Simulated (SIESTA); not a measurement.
Input and output of a self-consistent single point for CoO (R3m, 4 atoms in the cell) (SIESTA).

Method: SIESTA with GGA PBE, numerical atomic orbitals DZP, PseudoDojo PBE standard norm-conserving potentials (rewritten from UPF to PSML).

```
CoO
1.0
    4.23870     2.11935     2.11935
    2.11935     4.23870     2.11935
    2.11935     2.11935     4.23870
Co O
2 2
Cartesian
  0.02887   0.02887   0.02887
  4.23870   4.23870   4.23870
  2.11935   2.11935   2.11935
  6.35805   6.35805   6.35805
```
Moments meant for the start (each program seeds them in its own way; μB, in the order of the atoms Co Co O O): 3.0 -3.0 0.0 0.0.

Reference input (self-consistent single point, DFT, GGA PBE, numerical atomic orbitals DZP, PseudoDojo PBE standard norm-conserving potentials (rewritten from UPF to PSML)): XC.functional = GGA; XC.authors = PBE; potentials = PseudoDojo PBE standard; PAO.BasisSize = DZP; PAO.EnergyShift = 0.01 Ry; MeshCutoff = 350 Ry; kgrid.MonkhorstPack = 4 4 4; OccupationFunction = FD; ElectronicTemperature = 580.23 K; Spin = polarized; DM.InitSpin = [1 +3.00, 2 -3.00, 3 +0.00, 4 +0.00]; MaxSCFIterations = 150. This run's input differs from it in these lines:

```diff
@@ -48,3 +48,6 @@
 SCF.Mixer.History            6
-SCF.DM.Tolerance             1.0E-04
+SCF.DM.Converge              false
+SCF.H.Converge               false
+SCF.FreeE.Converge           true
+SCF.FreeE.Tolerance          1.0E-12 eV
 Diag.ParallelOverK           true
```

Log, with long lists cut:

```
        iscf     Eharris(eV)        E_KS(eV)     FreeEng(eV)     dDmax    Ef(eV) dHmax(eV)
   scf:    1    -9191.957699    -9211.824092    -9211.865209  0.500749 -0.691082 14.508745
     spin moment: {S} , |S| = {        0.0        0.0    0.00371 }     0.00371
   scf:    2    -9225.825812    -9219.527290    -9219.576394  0.138247 -1.588348  9.360210
     spin moment: {S} , |S| = {        0.0        0.0   -0.03616 }    -0.03616
   scf:    3    -9222.526600    -9223.290225    -9223.354063  0.145960 -3.037987  4.563398
     spin moment: {S} , |S| = {        0.0        0.0    0.40618 }     0.40618
   [... lines left out ...]
     spin moment: {S} , |S| = {        0.0        0.0    0.00005 }     0.00005
   scf:  148    -9224.048115    -9224.048115    -9224.103164  0.000000 -3.388857  0.000000
     spin moment: {S} , |S| = {        0.0        0.0    0.00005 }     0.00005
   scf:  149    -9224.048115    -9224.048115    -9224.103164  0.000000 -3.388857  0.000000
     spin moment: {S} , |S| = {        0.0        0.0    0.00005 }     0.00005
   scf:  150    -9224.048115    -9224.048115    -9224.103164  0.000000 -3.388857  0.000000
     spin moment: {S} , |S| = {        0.0        0.0    0.00005 }     0.00005
SCF_NOT_CONV: SCF did not converge in maximum number of steps (required).
SCF_NOT_CONV: SCF did not converge in maximum number of steps (required).
Geom step, scf iteration, dDmax, dHmax:    0   150      0.000000     0.000000
Geom step, scf iteration, dDmax, dHmax:    0   150      0.000000     0.000000

ABNORMAL_TERMINATION
ABNORMAL_TERMINATION
Stopping Program from Node:    0
Stopping Program from Node:    0
```

The run ended unconverged after 150 iterations. 

The starting cell has typed, rounded lattice constants, without a prior relaxation at this level. Its lattice was rescaled by up to half a per cent. One atom was moved a little off its site on purpose. Values carry the incompleteness of an atom-centred basis.

Cost on one core of a shared machine: roughly 9 min.
